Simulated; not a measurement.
## Worked sum: energy change from cell B to cell A (In taken out, 3 H put in, in a slab cell with 40 atoms a plane)

Consider the energy change from cell B to cell A (In taken out, 3 H put in, in a slab cell with 40 atoms a plane). Reaction: cell B + 3 H2O (gas) → cell A + InH3O3 (gas). A negative value means that the right-hand side lies lower.

A: a slab of In2O3 (bixbyite, Ia-3) cut along (111), 162 atoms, hexagonal cell of 14.55 Å (183.4 Å²), symmetry P1 within 0.02 Å, 11.0 Å thick under 16 Å of vacuum, in-plane vectors held at the crystal's; planes from bottom to top: In16O24 × 3 | In15H3O24; In missing from the crystal's sites; added, foreign or displaced atoms, within the planes: H bound to 1 O at 1.01 Å; H bound to 1 O at 0.98 Å; H bound to 1 O at 0.97 Å; spin state with PBE: run without spin.

B: a slab of In2O3 (bixbyite, Ia-3) cut along (111), 160 atoms, hexagonal cell of 14.55 Å (183.4 Å²), symmetry P-3 within 0.02 Å, 11.0 Å thick under 16 Å of vacuum, in-plane vectors held at the crystal's; planes from bottom to top: In16O24 × 4; all atoms within 0.5 Å of the crystal's sites, so no reconstruction; spin state with PBE: run without spin.

The program with PAW potentials; structures come from PBE relaxations, nuclei static, no net charge. The program runs with its default PAW set. Larger cells are relaxed on a coarser mesh till forces fall under 0.03 eV/Å, which some starts already meet. A dispersion term (D3(BJ), or D4 for r2SCAN) was computed beside these levels and is taken off wherever the name lacks it. Space groups of crystals are read within 0.01 Å. Spin-orbit coupling is left out.

Total energies of the cells in eV, at zero smearing width. They compare only within one column; the weights balance every element.

```tsv
cell	atoms	weight	PBE
A: In2O3(111) slab with 3 H, In sites empty	162	+1	-407180.81657
B: In2O3(111) slab	160	−1	-412730.30276
InH3O3 (gas)	7	+1	-7346.24117
H2O (gas)	3	−3	-599.22149
```

PBE: (-407180.81657) − (-412730.30276) + (-7346.24117) − 3 × (-599.22149) = 0.909 eV.

What follows from the PBE value: Per mole of the reaction as written, 0.909 eV × 96.485 = 87.7 kJ.
